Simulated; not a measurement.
Starting structure for Sn on the 1x1 (111) surface of fcc Ag, one in a 2x2 cell, started at the site 'hollow Ag-Ag-Ag over Ag at depth 4.7 Å'.

```
CELL_PARAMETERS angstrom
      5.86677     0.00000     0.00000
     -2.93338     5.08077     0.00000
      0.00000     0.00000    26.50000
ATOMIC_POSITIONS crystal
  Ag 0.16667 0.33333 0.36572
  Ag 0.16667 0.83333 0.36572
  Ag 0.66667 0.33333 0.36572
  Ag 0.66667 0.83333 0.36572
  Ag 0.33333 0.16667 0.45551
  Ag 0.33333 0.66667 0.45551
  Ag 0.83333 0.16667 0.45551
  Ag 0.83333 0.66667 0.45551
  Ag 0.00000 0.00000 0.54449
  Ag 0.00000 0.50000 0.54449
  Ag 0.50000 0.00000 0.54449
  Ag 0.50000 0.50000 0.54449
  Ag 0.16667 0.33333 0.63428
  Ag 0.16667 0.83333 0.63428
  Ag 0.66667 0.33333 0.63428
  Ag 0.66667 0.83333 0.63428
  Sn 0.33333 0.16667 0.72409
```

Computed with PBE (plane waves to 420 eV, PAW).

Slab: 17 atoms, 7.1 Å thick at the start under the adsorbate (thin: gaps and levels are the slab's own); k 6x6x1, smearing 0.1 eV, dipole-corrected; 8 atoms held, the rest relaxed; held to the start's symmetry, so lower structures may exist; spin-polarised, no spin-orbit, no U, no dispersion correction. Held atoms (counted from 1): 1, 2, 3, 4, 5, 6, 7, 8.

Q: Which atoms move most when this structure relaxes, how far, and what energy is gained?

A: the energy falls by 0.13 eV. The run ends with a moment of 0.0 μB a cell. At the end it is bonded to 3 Ag. In PBE it is, or lies within 0.03 eV of, the lowest of the starts that converged. Moves over a fifth of the largest (Å, atoms counted from 1):

| atom | Δx | Δy | Δz |
|---|---|---|---|
| Sn17 | 0.00 | 0.00 | -0.23 |
| Ag16 | 0.00 | 0.00 | 0.18 |

Path of the relaxation:

```tsv
step	E − E_final (eV)	largest force component (eV/Å)
1	0.132	0.893
2	0.006	0.148
3	0.001	0.106
4	0.000	0.005
```
